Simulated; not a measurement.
The reference is Sb₂Te₃ in the Bi2Te3 type structure (space group R-3m, No. 166; a = 4.276 Å, c = 29.825 Å (hexagonal axes)). Axes: x lies along a and z along c of the hexagonal cell.

Level of theory: Kohn–Sham DFT with the PBE-D3(BJ) functional, run with PAW and 420 eV plane waves, spin-orbit coupling left out.

For the base:

```
Property                         Result
-----------------------------  --------
Pressure                       0.00 GPa
Shortest interatomic distance   3.005 Å
```

One thing is altered: the cell is stretched by 1.52 % along x with no lateral relaxation; the atoms relax in the strained cell.

Task: How does this affect the energy relative to the base?

Result: The energy increases by 1.8 meV/atom.

Task: How does this affect the pressure?

Result: The pressure (mean of the normal stresses, compression positive) goes from zero to -0.62 GPa.

Task: What happens to the largest internal atomic displacement?

Result: The largest internal atomic displacement is 0.022 Å.

Task: Predict the new shortest interatomic distance.

Result: The shortest interatomic distance is nearly the same (3.005 Å against 3.006 Å).

Whether these cells are dynamically stable was not tested.
